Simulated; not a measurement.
Phonon-limited transport in ZrAl₃ (Pm-3m)

Data:

```yaml
crystal:
  lattice:
    - [4.07142, 0.00000, 0.00000]
    - [0.00000, 4.07142, 0.00000]
    - [0.00000, 0.00000, 4.07142]
  atoms:
    - { symbol: Zr, position: [0.00000, 0.00000, 0.00000] }
    - { symbol: Al, position: [0.00000, 0.50000, 0.50000] }
    - { symbol: Al, position: [0.50000, 0.00000, 0.50000] }
    - { symbol: Al, position: [0.50000, 0.50000, 0.00000] }
```

Calculation: PBEsol, DFPT electron-phonon coupling, linearised Boltzmann equation (plane waves, PAW, scalar-relativistic). Geometry: relaxed with this functional, without spin-orbit coupling.

```
Property                                                                                                Result
----------------------------------------------------------------------------------  --------------------------
resistivity at 300 K                                                                                 9.5 μΩ·cm
resistivity at 77 K                                                                                 0.81 μΩ·cm
electron mean free path at 300 K (weighted by the current that each state carries)                     10.7 nm
electron-phonon coupling λ                                                                                0.37
transport coupling λ_tr                                                                                   0.39
logarithmic mean phonon energy                                                                          24 meV
density of states at the Fermi level                                                0.85 states/(eV·spin·cell)
Drude plasma energy                                                                                     6.6 eV
Hall coefficient at 300 K                                                                    -12.4 ×10⁻¹¹ m³/C
```

A metal at this level (no band gap). Only scattering by harmonic phonons is included (no impurities, grain boundaries, electron-electron scattering or thermal expansion). Spin-orbit coupling is left out. The squared frequency of the phonon mode least converged on the k mesh is uncertain by about 11 %. Halving the electron mesh (20x20x20) moves the resistivity by up to 11 % at 300 K, the mean free path by up to 5 %, the coupling by up to 3 % and the Hall coefficient by up to 27 %, so the latter is only a rough value. Smearing 0.20 eV; phonons on a 4x4x4 q mesh, which this run doesn't test and which matters most at low temperature.

Computed structure with no diffraction record at hand here (it may be known, metastable or hypothetical): ZrAl3 (Pm-3m).
